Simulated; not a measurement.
# PbSe: strain along the normal

PbSe (rock salt, Fm-3m, 30.048 Å³/atom at rest) under an equal strain ε in the (001) plane with the normal axis free, as in a coherent film. PBE in a plane-wave DFT program (PAW, default set), 420 eV, 9×9×9 Γ-centred mesh, Fermi-Dirac smearing 0.05 eV; ions are relaxed within the symmetry of each cell.

Here s stands for strain and y for normal strain.

```csv
strain (%),normal strain (%)
-3.00,?
-1.50,0.32
-1.00,0.21
-0.50,0.10
0.00,0.00
0.50,-0.11
1.00,-0.22
1.50,-0.32
```

Question: Fit y against s with a straight line, and predict the withheld value at s = -3.00.

Answer: Means: s 0, y -0.003. About the means, the sum of products is -1.4950 and the sum of squares of s is 7.0000; the slope is their ratio. Least squares gives y = -0.003 - 0.2136·s. Residuals (row less fit): 0.003, -0.001, -0.004, 0.003, 0.000, -0.003, 0.003; standard error 0.003 (degrees of freedom: 5). The slope, -0.21 ± 0.00, is the elastic response of the normal axis, −2C12/C11 for this plane. At the withheld row, y = -0.003 - 0.2136 × (-3.0) = 0.638%. The calculation gives 0.65%, 0.012% above the prediction (1.2 % of the range of y in the table). The row lies outside the fitted rows, so this is an extrapolation. The fitted rows scatter only by rounding.

Rows are the converged runs of the series near zero and its far end; series whose fitted rows scatter by over a few per cent of the range, as at a crossing or softening among them, aren't shown in this form. Most that stay on the fit to the last digits aren't either.
